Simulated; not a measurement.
## hcp Ru (0 0 1) on silicon (0 0 1), As on 2 of 5 substrate sites at each interface (film strained to the substrate, started from cuts of the bulks and a machine-learned relaxation)

A periodic stack without vacuum, hcp Ru (0 0 1) on silicon (0 0 1), As on 2 of 5 substrate sites at each interface (film strained to the substrate, started from cuts of the bulks and a machine-learned relaxation): substrate slab Si56As4, film Ru72, surface cells [[0, -1], [5, 1]] and [[2, 2], [0, 6]], film strained by -3.3 and +0.5 %, outermost planes Si/Si and Ru/Ru as cut, which need not be the usual terminations and can put a slab off its formula.

The start was prepared with a machine-learned potential, and the result is one local minimum, with the in-plane cell held and forces under 0.04 eV/Å; the film can end far from its bulk form.

All values below come from PBE (plane waves to 420 eV, PAW). Spin–orbit coupling is left out; the runs are not spin-polarised; PBE gaps are too small against experiment. Its k-point mesh 6×2×1, Fermi–Dirac width 0.05 eV.

```
Quantity                                                                                   Result
--------------------------------------------------------------------------------  ---------------
interface area                                                                            74.8 Å²
period                                                                                    29.81 Å
gaps between the outermost planes at the two interfaces                           1.77 and 1.76 Å
Ru–Si contacts across the interfaces within 1.22 times the sum of covalent radii  18, mean 2.53 Å
As–Ru contacts across the interfaces within 1.22 times the sum of covalent radii  12, mean 2.61 Å
hole barrier (PBE)                                                                        0.30 eV
electron barrier (PBE)                                                                    0.31 eV
```

```yaml
crystal:
  lattice:
    - [5.46981, -0.00004, -0.04639]
    - [8.20418, 13.67482, -0.13671]
    - [1.57051, 1.68333, 29.79370]
  atoms:
    - { symbol: Si, position: [0.01118, 0.94231, 0.07569] }
    - { symbol: Si, position: [0.18133, 0.16127, 0.07753] }
    - { symbol: Si, position: [0.37530, 0.35213, 0.07879] }
    - { symbol: Si, position: [0.60200, 0.55212, 0.08288] }
    - { symbol: Si, position: [0.80208, 0.74464, 0.07574] }
    - { symbol: As, position: [0.06356, 0.06707, 0.03131] }
    - { symbol: Si, position: [0.18495, 0.28898, 0.03016] }
    - { symbol: As, position: [0.51415, 0.45447, 0.03597] }
    - { symbol: Si, position: [0.64051, 0.66166, 0.03041] }
    - { symbol: Si, position: [0.01734, 0.82011, 0.03162] }
    - { symbol: Si, position: [0.49074, 0.94078, 0.16878] }
    - { symbol: Si, position: [0.68432, 0.13725, 0.16864] }
    - { symbol: Si, position: [0.88035, 0.33992, 0.17029] }
    - { symbol: Si, position: [0.08793, 0.53957, 0.17321] }
    - { symbol: Si, position: [0.28757, 0.74095, 0.16836] }
    - { symbol: Si, position: [0.59242, 0.04368, 0.12018] }
    - { symbol: Si, position: [0.77822, 0.24592, 0.12434] }
    - { symbol: Si, position: [0.99367, 0.44582, 0.12750] }
    - { symbol: Si, position: [0.18231, 0.64312, 0.12538] }
    - { symbol: Si, position: [0.40539, 0.84438, 0.12284] }
    - { symbol: Si, position: [0.98264, 0.92926, 0.26153] }
    - { symbol: Si, position: [0.17769, 0.12811, 0.26116] }
    - { symbol: Si, position: [0.38089, 0.32729, 0.26138] }
    - { symbol: Si, position: [0.57702, 0.53076, 0.26253] }
    - { symbol: Si, position: [0.78000, 0.73155, 0.26116] }
    - { symbol: Si, position: [0.08402, 0.03375, 0.21459] }
    - { symbol: Si, position: [0.28122, 0.23268, 0.21508] }
    - { symbol: Si, position: [0.48605, 0.43382, 0.21757] }
    - { symbol: Si, position: [0.67654, 0.63659, 0.21641] }
    - { symbol: Si, position: [0.88686, 0.83586, 0.21486] }
    - { symbol: Si, position: [0.47473, 0.91891, 0.35392] }
    - { symbol: Si, position: [0.67103, 0.11684, 0.35384] }
    - { symbol: Si, position: [0.87470, 0.31862, 0.35138] }
    - { symbol: Si, position: [0.06682, 0.52079, 0.35318] }
    - { symbol: Si, position: [0.27757, 0.72007, 0.35391] }
    - { symbol: Si, position: [0.57523, 0.02351, 0.30704] }
    - { symbol: Si, position: [0.77602, 0.22168, 0.30746] }
    - { symbol: Si, position: [0.97784, 0.42467, 0.30684] }
    - { symbol: Si, position: [0.17277, 0.62635, 0.30809] }
    - { symbol: Si, position: [0.37957, 0.82477, 0.30757] }
    - { symbol: Si, position: [0.97107, 0.90608, 0.44809] }
    - { symbol: Si, position: [0.15389, 0.10952, 0.44443] }
    - { symbol: Si, position: [0.36977, 0.31035, 0.44168] }
    - { symbol: Si, position: [0.55787, 0.50715, 0.44431] }
    - { symbol: Si, position: [0.78309, 0.70871, 0.44600] }
    - { symbol: Si, position: [0.06834, 0.01101, 0.39991] }
    - { symbol: Si, position: [0.26274, 0.21404, 0.39864] }
    - { symbol: Si, position: [0.47251, 0.41439, 0.39620] }
    - { symbol: Si, position: [0.66953, 0.61457, 0.40107] }
    - { symbol: Si, position: [0.87425, 0.81494, 0.39962] }
    - { symbol: As, position: [0.42391, 0.91058, 0.53733] }
    - { symbol: Si, position: [0.54903, 0.12751, 0.53838] }
    - { symbol: As, position: [0.87858, 0.29596, 0.53294] }
    - { symbol: Si, position: [0.98435, 0.50944, 0.53798] }
    - { symbol: Si, position: [0.39365, 0.66129, 0.53760] }
    - { symbol: Si, position: [0.55259, 0.01219, 0.49045] }
    - { symbol: Si, position: [0.74433, 0.20396, 0.49025] }
    - { symbol: Si, position: [0.97178, 0.40567, 0.48662] }
    - { symbol: Si, position: [0.17048, 0.59893, 0.49389] }
    - { symbol: Si, position: [0.38060, 0.79552, 0.49294] }
    - { symbol: Ru, position: [0.68695, 0.03118, 0.60655] }
    - { symbol: Ru, position: [0.68507, 0.19954, 0.60277] }
    - { symbol: Ru, position: [0.67300, 0.36859, 0.60435] }
    - { symbol: Ru, position: [0.67187, 0.53779, 0.60264] }
    - { symbol: Ru, position: [0.67852, 0.70225, 0.60590] }
    - { symbol: Ru, position: [0.68646, 0.86555, 0.60666] }
    - { symbol: Ru, position: [0.17998, 0.03269, 0.60316] }
    - { symbol: Ru, position: [0.18746, 0.20118, 0.59764] }
    - { symbol: Ru, position: [0.17702, 0.37025, 0.60373] }
    - { symbol: Ru, position: [0.18349, 0.53543, 0.60386] }
    - { symbol: Ru, position: [0.17009, 0.70312, 0.60801] }
    - { symbol: Ru, position: [0.18026, 0.86697, 0.60560] }
    - { symbol: Ru, position: [0.84679, 0.91264, 0.67751] }
    - { symbol: Ru, position: [0.84425, 0.08177, 0.67406] }
    - { symbol: Ru, position: [0.84284, 0.24816, 0.67476] }
    - { symbol: Ru, position: [0.84233, 0.41448, 0.67472] }
    - { symbol: Ru, position: [0.84315, 0.58118, 0.67493] }
    - { symbol: Ru, position: [0.83842, 0.74659, 0.67809] }
    - { symbol: Ru, position: [0.34197, 0.91444, 0.67528] }
    - { symbol: Ru, position: [0.33949, 0.08150, 0.67412] }
    - { symbol: Ru, position: [0.34374, 0.24753, 0.67348] }
    - { symbol: Ru, position: [0.33842, 0.41534, 0.67444] }
    - { symbol: Ru, position: [0.34174, 0.58061, 0.67731] }
    - { symbol: Ru, position: [0.34440, 0.74678, 0.67658] }
    - { symbol: Ru, position: [0.66706, 0.01893, 0.74711] }
    - { symbol: Ru, position: [0.66777, 0.18548, 0.74639] }
    - { symbol: Ru, position: [0.66688, 0.35219, 0.74703] }
    - { symbol: Ru, position: [0.66966, 0.51750, 0.74802] }
    - { symbol: Ru, position: [0.66880, 0.68364, 0.74896] }
    - { symbol: Ru, position: [0.66685, 0.85162, 0.74832] }
    - { symbol: Ru, position: [0.16828, 0.01886, 0.74681] }
    - { symbol: Ru, position: [0.16867, 0.18550, 0.74617] }
    - { symbol: Ru, position: [0.16822, 0.35167, 0.74729] }
    - { symbol: Ru, position: [0.16783, 0.51763, 0.74828] }
    - { symbol: Ru, position: [0.16820, 0.68465, 0.74873] }
    - { symbol: Ru, position: [0.16992, 0.85101, 0.74823] }
    - { symbol: Ru, position: [0.83273, 0.89687, 0.82099] }
    - { symbol: Ru, position: [0.83253, 0.06509, 0.81972] }
    - { symbol: Ru, position: [0.82983, 0.23179, 0.82022] }
    - { symbol: Ru, position: [0.83288, 0.39719, 0.82200] }
    - { symbol: Ru, position: [0.83250, 0.56339, 0.82245] }
    - { symbol: Ru, position: [0.83297, 0.73004, 0.82202] }
    - { symbol: Ru, position: [0.33037, 0.89780, 0.82086] }
    - { symbol: Ru, position: [0.33017, 0.06487, 0.82017] }
    - { symbol: Ru, position: [0.33268, 0.23076, 0.82073] }
    - { symbol: Ru, position: [0.33251, 0.39747, 0.82130] }
    - { symbol: Ru, position: [0.33144, 0.56348, 0.82237] }
    - { symbol: Ru, position: [0.33330, 0.72996, 0.82239] }
    - { symbol: Ru, position: [0.65859, 0.00289, 0.89051] }
    - { symbol: Ru, position: [0.66068, 0.16802, 0.89274] }
    - { symbol: Ru, position: [0.65868, 0.33513, 0.89485] }
    - { symbol: Ru, position: [0.65945, 0.50068, 0.89459] }
    - { symbol: Ru, position: [0.66014, 0.66710, 0.89512] }
    - { symbol: Ru, position: [0.65308, 0.83481, 0.89280] }
    - { symbol: Ru, position: [0.15826, 0.00104, 0.89260] }
    - { symbol: Ru, position: [0.15438, 0.16900, 0.89170] }
    - { symbol: Ru, position: [0.16050, 0.33427, 0.89388] }
    - { symbol: Ru, position: [0.15470, 0.50050, 0.89500] }
    - { symbol: Ru, position: [0.15819, 0.66869, 0.89426] }
    - { symbol: Ru, position: [0.15919, 0.83482, 0.89361] }
    - { symbol: Ru, position: [0.81223, 0.88412, 0.96107] }
    - { symbol: Ru, position: [0.81927, 0.04845, 0.96255] }
    - { symbol: Ru, position: [0.82344, 0.21209, 0.96379] }
    - { symbol: Ru, position: [0.82773, 0.37866, 0.97103] }
    - { symbol: Ru, position: [0.82342, 0.54761, 0.96636] }
    - { symbol: Ru, position: [0.82413, 0.71631, 0.96526] }
    - { symbol: Ru, position: [0.32164, 0.88172, 0.96362] }
    - { symbol: Ru, position: [0.32668, 0.04615, 0.96158] }
    - { symbol: Ru, position: [0.33034, 0.21014, 0.96223] }
    - { symbol: Ru, position: [0.32126, 0.37983, 0.96562] }
    - { symbol: Ru, position: [0.31895, 0.54733, 0.96440] }
    - { symbol: Ru, position: [0.31193, 0.71739, 0.96897] }
```
